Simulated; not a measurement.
Consider the following.

End structure of a constructed model of the (111)B surface of zinc-blende BP, P-terminated, 2x2 Si adatom at H3 (bottom of the slab: 3 H on 4 bottom sites):

```
CELL_PARAMETERS angstrom
      6.43241     0.00000     0.00000
     -3.21621     5.57063     0.00000
      0.00000     0.00000    30.00000
ATOMIC_POSITIONS crystal
  B  0.33081 0.16923 0.31168
  B  0.83846 0.16923 0.31172
  B  0.33081 0.66158 0.31168
  B  0.83342 0.66671 0.32533
  P  0.16675 0.33338 0.33397
  P  0.66332 0.32667 0.33288
  P  0.17343 0.83671 0.33288
  P  0.66332 0.83665 0.33288
  B  0.16667 0.33333 0.39964
  B  0.66667 0.33333 0.39964
  B  0.16667 0.83333 0.39964
  B  0.66667 0.83333 0.39964
  P  0.00000 0.00000 0.42152
  P  0.50000 0.00000 0.42152
  P  0.00000 0.50000 0.42152
  P  0.50000 0.50000 0.42152
  B  0.99991 0.99949 0.48703
  B  0.49977 0.99989 0.48713
  B  0.99991 0.50042 0.48703
  B  0.50039 0.50020 0.48776
  P  0.33214 0.16461 0.50910
  P  0.83358 0.16679 0.50844
  P  0.33214 0.66753 0.50910
  P  0.83549 0.66775 0.50919
  B  0.33221 0.16432 0.57501
  B  0.83325 0.16662 0.57385
  B  0.33221 0.66789 0.57501
  B  0.83563 0.66782 0.57508
  P  0.16722 0.33361 0.59501
  P  0.66637 0.33359 0.59506
  P  0.16668 0.83334 0.59972
  P  0.66637 0.83278 0.59506
  B  0.17078 0.33539 0.66010
  B  0.66458 0.33534 0.66013
  B  0.16665 0.83333 0.67061
  B  0.66458 0.82923 0.66013
  P  0.99148 0.00855 0.68422
  P  0.51702 0.00851 0.68424
  P  0.99148 0.48293 0.68422
  P  0.49995 0.49998 0.68281
  H  0.33175 0.16837 0.27140
  H  0.83664 0.16832 0.27144
  H  0.33175 0.66338 0.27140
  Si 0.83340 0.16670 0.74082
```

Slab: 44 atoms, 13.7 Å thick at the start with caps and adatoms (thin: gaps and levels are the slab's own); k 4x4x1, smearing 0.025 eV, dipole-corrected; 8 atoms held, the rest relaxed; symmetry of the start imposed; spin-polarised, no spin-orbit, no U. The slab shows no gap over 0.04 eV on its mesh. The starting moment vanished. In PBE it lies 0.08 eV a 1x1 cell over the lowest computed structure of the same composition (2x2 Si adatom at T4).

Q: What is the computed work function of the top face (PBE run with an electronic-structure code)?

A: 4.96 eV
